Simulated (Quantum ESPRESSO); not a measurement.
**Several settings converged on a (100) slab of ZrB2 (cut from a parent of space group no. 191; 6 atoms in the cell)**

```
CELL_PARAMETERS angstrom
      3.18585     0.00000     0.00000
      0.00000     3.54765     0.00000
      0.00000     0.00000    18.59842
ATOMIC_POSITIONS crystal
  Zr 0.25000 0.00000 0.42583
  B  0.75000 0.50000 0.37638
  B  0.75000 0.50000 0.47528
  Zr 0.75000 0.00000 0.57417
  B  0.25000 0.50000 0.52472
  B  0.25000 0.50000 0.62362
```

Base method: PBE, PseudoDojo standard norm-conserving (PBE) pseudopotentials (plane waves; Quantum ESPRESSO).

Base settings: ecutwfc = 80 Ry; occupations = smearing; smearing = fd; degauss = 0.0073499 Ry; mixing_mode = local-TF; potentials = {Zr: Zr.upf, B: B.upf}; K_POINTS = automatic 5 4 1 0 0 0; conv_thr = 1e-10 Ry; mixing_beta = 0.4.

The count of work is k-points × plane waves × bands × iterations; it is no time. Core times come from one kind of shared machine, to one figure; runs under 30 s give none.

**The vacuum**

The mesh stays at the base's, so the ladder's end is converged at best in this setting alone.

Only quantities that move along the ladder and can be compared are tabulated.

| vacuum between outermost atoms (Å) | free energy less the last step's (meV/atom) | largest difference of a force vector from the last step's (eV/Å) | count of work / last | core time / last (rough) |
|---|---|---|---|---|
| 3.0 | -18.39 | 0.324 | 0.14 | 0.1 |
| 5.0 | -3.10 | 0.017 | 0.19 | 0.2 |
| 7.0 | -0.41 | 0.003 | 0.26 | 0.3 |
| 14.0 | 0.01 | 0.000 | 0.45 | 0.4 |
| 30.0 | 0.00 | 0.000 | 1.0 | 1 |

Smallest vacuum between outermost atoms (Å) that holds the forces within 0.02 eV/Å of the last step, with all finer ones: 5.0, at 0.19 of the last step's count of work and about 0.2 of the last step's time; the step before is off by 0.32 eV/Å.

Smallest vacuum between outermost atoms (Å) that holds the free energy within 2 meV/atom of the last step, with all finer ones: 7.0, at 0.26 of the last step's count of work and about 0.3 of the last step's time; the step before is off by 3.1 meV/atom.

**The k-point mesh**

Only quantities that move along the ladder and can be compared are tabulated.

```tsv
K_POINTS	free energy less the last step's (meV/atom)	largest difference of a force vector from the last step's (eV/Å)	count of work / last	core time / last (rough)
automatic 2 2 1 0 0 0	70.63	0.882	0.12	0.2
automatic 4 3 1 0 0 0	1.45	0.049	0.17	0.2
automatic 5 4 1 0 0 0	-0.05	0.104	0.27	0.3
automatic 10 9 1 0 0 0	0.00	0.000	1.0	1
```

Coarsest K_POINTS that holds the free energy within 1 meV/atom of the last step, with all finer ones: automatic 5 4 1 0 0 0, at 0.27 of the last step's count of work and about 0.3 of the last step's time; the step before is off by 1.4 meV/atom.

Coarsest K_POINTS that holds the forces within 0.02 eV/Å: not settled: the last two steps still differ by 0.10 eV/Å, over half the tolerance, so the ladder does not show it.

**The plane-wave cutoff**

The mesh stays at the base's, so the ladder's end is converged at best in this setting alone.

Only quantities that move along the ladder and can be compared are tabulated.

| ecutwfc | free energy less the last step's (meV/atom) | largest difference of a force vector from the last step's (eV/Å) | count of work / last | core time / last (rough) |
|---|---|---|---|---|
| 40 Ry | 229.38 | 0.059 | 0.20 | 0.2 |
| 56 Ry | 12.81 | 0.005 | 0.32 | 0.2 |
| 80 Ry | 0.33 | 0.000 | 0.54 | 0.5 |
| 120 Ry | 0.00 | 0.000 | 1.0 | 1 |

Coarsest ecutwfc that holds the free energy within 2 meV/atom of the last step, with all finer ones: 80 Ry; the step before is off by 13 meV/atom.

Coarsest ecutwfc that holds the forces within 0.01 eV/Å of the last step, with all finer ones: 56 Ry, at 0.32 of the last step's count of work and about 0.2 of the last step's time; the step before is off by 0.059 eV/Å.

On the base run: the starting cell has typed, rounded lattice constants, without a prior relaxation at this level. The slab is cut from that crystal, and its faces are unrelaxed. Its lattice was rescaled by up to half a per cent. Spin polarisation is off, though cut faces can carry moments; the slab shows no gap. In the base run, forces exceed 1 eV/Å. Without a gap this mesh is coarse (it stands for a supercell whose shortest in-plane vector is 14 Å).
